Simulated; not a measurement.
# Mg2Ge, response to strain

Base system: Mg2Ge in the anti-fluorite structure (space group Fm-3m, No. 225; a = 6.4212 Å). Axes: x, y, z lie along the cube axes.

Strains are applied to the cell and any free atomic positions relax.

All numbers come from DFT with PBE, PAW potentials and a 420 eV plane-wave cutoff, scalar-relativistic without spin-orbit coupling.

Computed cases, in order: uniaxial strain ε_xx = −2.62 %; uniaxial strain ε_xx = −1.74 %; the unstrained base; uniaxial strain ε_xx = +0.28 %.

### Question
Between which two neighbouring cases does the band gap open or close?

### Answer
Between uniaxial strain ε_xx = −2.62 % (zero) and uniaxial strain ε_xx = −1.74 % (0.05 eV). The whole series: uniaxial strain ε_xx = −2.62 %: zero; uniaxial strain ε_xx = −1.74 %: 0.05 eV; the unstrained base: 0.17 eV; uniaxial strain ε_xx = +0.28 %: 0.16 eV.

The mesh was chosen for an insulator and is coarse for the gapless case. No phonon test of stability was made. All final runs are without spin polarisation. A zero or small gap of Mg2Ge can be the functional's error rather than a property of the material.
